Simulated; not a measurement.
Antifluorite Na2O was calculated with PBE-D4 (PAW).

Settings: plane-wave cutoff 520 eV, 10×10×10 k mesh, Fermi–Dirac smearing 0.01 eV, scalar-relativistic PAW data made under PBE.

Properties against volume:

```
V (Å³/atom)  P (GPa)  direct gap at Γ (eV)  smallest gap on the k mesh (eV)
-----------  -------  --------------------  -------------------------------
13.486          3.29                 2.201                            2.193
13.773          2.08                 2.116                            2.108
14.060          0.98                 2.034                            2.027
14.347          0.00                 1.955                            1.950
14.634         -0.88                 1.881                            1.876
14.921         -1.68                 1.809                            1.805
15.208         -2.39                 1.741                            1.737
```

A straight line through the gaps at Γ against ln V gives a volume deformation potential dE_g(Γ)/d ln V of -3.8 eV: the gap at Γ widens under compression.
